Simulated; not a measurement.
Hypothetical CdI2 type HfO2: element substitutions

Consider HfO2 in the CdI2 type structure (space group P-3m1, No. 164; a = 3.227 Å, c = 4.556 Å; a hypothetical phase, not in the database extracts checked; layered, stacked along the Cartesian z axis).

Each row replaces one element on all its sites; cell and atoms are relaxed.

All numbers come from Kohn–Sham DFT with the r2SCAN+rVV10 functional, run with PAW and 500 eV plane waves, spin-orbit coupling left out.

Question: Only one of these changes the space group of the base. Which?
A) Hf → Mn
B) O → F
C) O → C

Answer: C, O → C. Computed: O → F: P-3m1 (No. 164); O → C: P6/mmm (No. 191); Hf → Mn: P-3m1 (No. 164)

Whether these cells are dynamically stable was not tested. As relaxed here, HfF2 and HfC2 are hypothetical phases, not in the database extracts checked. For MnO2 in this form, whether it has been made was not checked. No Hubbard U is applied and the magnetic state is the run's own (MnO2 ferromagnetic); small cells can't hold the antiferromagnetic order that many such compounds have, so gaps and moments can be off. Spin-polarised in the final run: MnO2; the other runs are not. HfC2 left the parent's structure type on relaxing: its carbon atoms moved into flat honeycomb sheets midway between the Hf layers (AlB2 type). HfF2's cell changed shape markedly, but it kept the space group and six F around each Hf.
